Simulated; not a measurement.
Take As (space group R-3m, No. 166; a = 3.745 Å, c = 9.755 Å (hexagonal axes); layered; relaxed with 0.1 eV smearing) as the base. Axes: x lies along a and z along c of the hexagonal cell.

Computed with PBEsol-D3(BJ) (PAW; 420 eV plane waves; no SOC).

Strains are applied to the cell and any free atomic positions relax; under biaxial strain the out-of-plane vector relaxes too.

One change was made to it. Results:

The volume per atom rises by 0.06 Å³, from 19.75 Å³ to 19.81 Å³; the energy stays essentially unchanged.

Name the change that was made.
(A) biaxial strain −1.63 %, plane normal [001], relaxed out of plane
(B) biaxial strain +3.63 %, plane normal [001], relaxed out of plane
(C) isotropic strain +2.88 %
(D) biaxial strain +0.30 %, plane normal [001], relaxed out of plane
(E) biaxial strain −1.82 %, plane normal [001], relaxed out of plane

D, biaxial strain +0.30 %, plane normal [001], relaxed out of plane. For comparison, the energy relative to the base in the other runs: isotropic strain +2.88 % gives +30 meV/atom; biaxial strain −1.82 %, plane normal [001], relaxed out of plane gives +6.3 meV/atom; biaxial strain −1.63 %, plane normal [001], relaxed out of plane gives +5.1 meV/atom; biaxial strain +3.63 %, plane normal [001], relaxed out of plane gives +27 meV/atom.

Whether these cells are dynamically stable was not tested.
